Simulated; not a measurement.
## Response to strain in ZnTe

Take ZnTe in the zinc blende structure (space group F-43m, No. 216; a = 6.1791 Å) as the base. Axes: x, y, z lie along the cube axes.

Strains are applied to the cell and any free atomic positions relax; under biaxial strain the out-of-plane vector relaxes too.

Levels (PAW): PBE (420 eV, spin-orbit coupling left out); r2SCAN (500 eV, without spin-orbit coupling).

The base cell above is that of PBE; each level relaxes its own structures.

Notes on the quantities. energy relative to the base: free energy F.

| case | energy relative to the base, PBE | energy relative to the base, r2SCAN |
|---|---|---|
| biaxial strain −0.34 %, plane normal [001], relaxed out of plane | +0.1 meV/atom | +0.1 meV/atom |
| biaxial strain −1.76 %, plane normal [110], relaxed out of plane | +5.0 meV/atom | +5.5 meV/atom |
| biaxial strain −0.67 %, plane normal [111], relaxed out of plane | +0.8 meV/atom | +0.9 meV/atom |
| biaxial strain +1.35 %, plane normal [111], relaxed out of plane | +3.0 meV/atom | +3.3 meV/atom |
| isotropic strain −2.09 % | +17 meV/atom | +19 meV/atom |
| isotropic strain −1.97 % | +15 meV/atom | +17 meV/atom |
| uniaxial strain ε_yy = −5.43 % | +18 meV/atom | +20 meV/atom |
| uniaxial strain ε_yy = −5.35 % | +17 meV/atom | +19 meV/atom |
| uniaxial strain ε_yy = +1.59 % | +1.4 meV/atom | +1.6 meV/atom |
| uniaxial strain ε_zz = +4.85 % | +13 meV/atom | +14 meV/atom |
| strain tensor (xx, yy, zz, yz, xz, xy) = (−0.75, +0.06, −1.80, −1.10, +1.27, −0.49) % | +6.6 meV/atom | +7.2 meV/atom |
| tensor shear ε_yz = +1.95 % | +4.2 meV/atom | +4.6 meV/atom |

The two levels differ by at most about 1.9 meV/atom. They put the cases in the same order.

No phonon test of stability was made.
